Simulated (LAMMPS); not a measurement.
Pressure dependence of NaF (rock salt) at 750 K, from the crystal.

Method: classical MD, rigid Lennard-Jones ions of Joung and Cheatham, J. Phys. Chem. B 112, 9020 (2008), set for SPC/E water, PPPM sums, 10 Å cutoff with tail terms, run in LAMMPS.

```json
[
 {"P (GPa)": "0", "state": "crystal; no diffusion seen in 21 ps", "volume": "15.368 ± 0.004 Å³/atom", "coordination number of F by Na": "6.00 (counted to 3.42 Å)"},
 {"P (GPa)": "2", "state": "crystal; no diffusion seen in 21 ps", "volume": "14.820 ± 0.004 Å³/atom", "coordination number of F by Na": "6.00 (counted to 3.34 Å)"},
 {"P (GPa)": "5", "state": "crystal; no diffusion seen in 21 ps", "volume": "14.214 ± 0.003 Å³/atom", "coordination number of F by Na": "6.00 (counted to 3.30 Å)"}
]
```

Caution: the potential ionic pair potential joung2008 is fitted for ions in water and for crystals near room temperature.

Caution (rows at 2 and 5 GPa): a run this short can hold a crystal over, or a liquid under, the potential's own melting point, which these runs don't give.

Estimate the isothermal bulk modulus at zero pressure. A parabola P(ln V) through the three points gives −dP/d ln V = 47 GPa at zero pressure.

States go by the mean squared displacement: a species diffuses where it passes 1.5 Å², still rises and gives D over 1e-6 cm²/s; a crystal has left its structure where atoms lie 0.35 Å off their sites on average or a cubic box changes its shape by 3 %, or the axial ratios of another lie 8 % off the starting cell's, which the potential's own relaxation can also do.

Errors shown are sampling errors alone.
